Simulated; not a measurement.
Related cells compared by their work function (top / bottom face where they differ).

Cell A: a sheet of composition Ga2, 2 atoms, hexagonal cell of 4.33 Å (16.2 Å²), symmetry P6/mmm, 0.0 Å thick under 16 Å of vacuum, in-plane vectors relaxed; planes from bottom to top: Ga2, all atoms in one plane; a model cell, started flat and kept so by symmetry (buckling not tried); spin state with PBE: run without spin, k-point mesh 18×18×1.
```
Ga
1.0
    4.33159     0.00000     0.00000
   -2.16580     3.75127     0.00000
    0.00000     0.00000    16.00000
Ga
2
Direct
  0.33333   0.66667   0.50000
  0.66667   0.33333   0.50000
```

Cell B: a hypothetical sheet of composition Ga2 that takes only its in-plane vectors from Ga (Cmce) (001), started buckled and relaxed flat, 2 atoms, rhombic cell of 4.50 Å (17.7 Å²), symmetry Cmmm, 0.0 Å thick under 17 Å of vacuum, in-plane vectors held at the crystal's; planes from bottom to top: Ga2, all atoms in one plane; spin state with PBE: run without spin, k-point mesh 12×12×1.
```xyz
2
Lattice="4.4976 0.0000 0.0000 -2.1634 3.9431 0.0000 0.0000 0.0000 16.9544" Properties=species:S:1:pos:R:3 pbc="T T T"
Ga     0.0420     2.6376     8.4771
Ga     2.2922     1.3055     8.4772
```

All numbers come from an electronic-structure code, plane waves with PAW, the program's default PAW set, cutoff 420 eV. The structures are at rest with PBE, within the held lattices. Neutral cells; Fermi-Dirac smearing of at most 0.10 eV in the solids, energies taken to zero width. The runs are scalar-relativistic, without spin-orbit coupling. A dispersion term ran beside these levels; it doesn't touch the electrons. Vacuum level less Fermi level; the slabs are metallic.

What does PBE give for the work function (top / bottom face where they differ) of each cell (eV)?


| system | PBE |
|---|---|
| A | 4.22 |
| B | 4.10 |

With PBE the top face's value of A exceeds that of B by 0.12 eV.
